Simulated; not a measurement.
Amorphous Al₄₀O₆₀, 100 atoms at 3.12 g/cm³, one PBE-relaxed geometry, zone centre. Methods: PBE, scalar-relativistic without spin-orbit coupling; r2SCAN, scalar-relativistic without spin-orbit coupling; HSE06, scalar-relativistic without spin-orbit coupling. Plane waves to 420 eV (r2SCAN 500 eV); exact exchange is cut at the cell's faces. At PBE the levels at the filled edge of the gap are localised (band-tail or defect states), and the nearest spread-out levels lie 3.8 eV apart at the zone centre. All rungs ran without spin polarisation.

A CHGNet melt-quench gave the starting glass, which DFT then relaxed. O atoms were pushed apart under 1.9 Å during the dynamics, to hinder bonds among them. The hot cell started wider than the set density and was brought back towards it in steps. It is the lowest in DFT energy of 2 quenches. It is a model cell: composition and starting density were chosen by hand, and all elements were melted together. No dispersion term was used. Its density started from a set value of 3.05 and ended at 3.12 g/cm³. The simulated quench (nominally 100 K/ps over its main leg) is rapid and tends to freeze in more defects than a deposited or slowly cooled glass has. Values belong to this one cell and scatter from quench to quench. Volume and shape were free in the relaxation.

The relaxation ran on the zone centre alone. At PBE the level gap is 3.23 eV on a 2×2×2 Γ-centred mesh, and the spacing at the zone centre alone 3.23 eV.

Task: What zone-centre spacing does r2SCAN give, roughly?

Result: 3.88 eV (+0.65 eV against PBE).

Task: What zone-centre spacing does HSE06 give, roughly?

Result: 4.93 eV (+1.70 eV against PBE).

The highest filled and the lowest empty state spread over these numbers of atoms (participation numbers): PBE: 4.8 and 84.5; r2SCAN: 4.8 and 83.3; HSE06: 4.9 and 83.6.
